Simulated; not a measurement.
Start of a relaxation of rock-salt TiC (1 1 0) on zinc-blende GaSb (1 1 0) (film strained to the substrate, started from cuts of the bulks and a machine-learned relaxation; slabs Ga6Sb6 and C12Ti12, which can lie off the formulas), prepared with a machine-learned potential:

```xyz
36
Lattice="4.3930 0.0000 -0.0087 4.3930 6.2126 -0.0573 0.3174 0.3279 22.6205" Properties=species:S:1:pos:R:3 pbc="T T T"
Ga     7.8004     5.9580     3.0944
Ga     6.4839     3.9649     0.3107
Ga     7.7775     6.0830     7.4155
Ga     5.5898     2.9194     5.1553
Ga     9.0465     7.0679    12.0489
Ga     5.6049     2.9559     9.4183
Sb     2.3399     0.8874     0.6179
Sb     5.5665     4.3725     2.8411
Sb     3.3888     1.3848     5.2565
Sb     5.5789     4.5426     7.3020
Sb     3.3838     1.3790     9.7401
Sb     4.7467     4.2952    11.9236
C      4.6366     1.1362    14.0198
C      4.6472     4.2181    14.0175
C      6.8434     5.7955    15.4572
C      2.4521     2.6848    15.4967
C      4.6523     4.2522    17.0394
C      4.6534     1.1455    17.0661
C      2.4615     2.7106    18.5840
C      6.8542     5.8168    18.5505
C      4.6637     1.1692    20.1347
C      4.6619     4.2752    20.1136
C      6.8633     5.8549    21.6445
C      2.4699     2.7296    21.6665
Ti     4.6467     5.7993    15.5024
Ti     4.6479     2.6740    15.5117
Ti     2.4439     1.1232    14.1613
Ti     6.8475     4.2246    14.1172
Ti     4.6587     2.7082    18.5315
Ti     4.6587     5.8157    18.5107
Ti     6.8498     4.2510    17.0497
Ti     2.4581     1.1440    17.0970
Ti     4.6630     5.8468    21.4573
Ti     4.6627     2.7285    21.4775
Ti     2.4663     1.1609    20.0983
Ti     6.8579     4.2681    20.0282
```

Computed with PBE (plane waves to 420 eV, PAW). Spin–orbit coupling is left out; the runs are not spin-polarised. Its k-point mesh 9×5×1, Fermi–Dirac width 0.05 eV.

Held fixed: cell quantities a, b, gamma; free forces relaxed under 0.04 eV/Å.

Question: What does it relax into, and how much energy is released?

Answer: The energy falls by 0.475 eV, and the end has space group P1.

```xyz
36
Lattice="4.3896 0.0021 0.1719 4.3905 6.2142 0.0750 1.2466 0.1484 22.1432" Properties=species:S:1:pos:R:3 pbc="T T T"
Ga     8.1541     5.8369     3.0495
Ga     6.3331     4.0709     0.6169
Ga     8.0315     5.8566     7.6215
Ga     5.9576     2.6087     5.3487
Ga    10.0756     6.7333    11.9632
Ga     5.8029     2.6276     9.4621
Sb     1.6195     1.0280     0.8123
Sb     5.9456     4.2726     3.2180
Sb     3.7592     1.1053     5.2593
Sb     5.8453     4.3310     7.3982
Sb     3.5707     1.0814     9.8666
Sb     5.2736     4.1346    11.6995
C      5.5422     1.0512    13.7700
C      5.5625     4.0985    13.8087
C      7.6731     5.7054    15.2710
C      3.2838     2.5850    15.1566
C      5.4152     4.1735    16.7883
C      5.4181     1.0610    16.8447
C      3.1599     2.6421    18.2492
C      7.5497     5.7439    18.3794
C      5.2937     1.1087    19.9363
C      5.2917     4.2240    19.8844
C      7.4147     5.8015    21.5155
C      3.0332     2.6665    21.3298
Ti     5.4712     5.6966    15.2493
Ti     5.4737     2.5870    15.2963
Ti     3.3462     1.0298    13.8543
Ti     7.6860     4.1289    13.9600
Ti     5.3572     2.6374    18.2873
Ti     5.3570     5.7456    18.2558
Ti     7.6102     4.1706    16.9140
Ti     3.2173     1.0617    16.7771
Ti     5.2419     5.7976    21.2414
Ti     5.2466     2.6821    21.2384
Ti     3.1109     1.1102    19.7579
Ti     7.4830     4.2218    19.8716
```
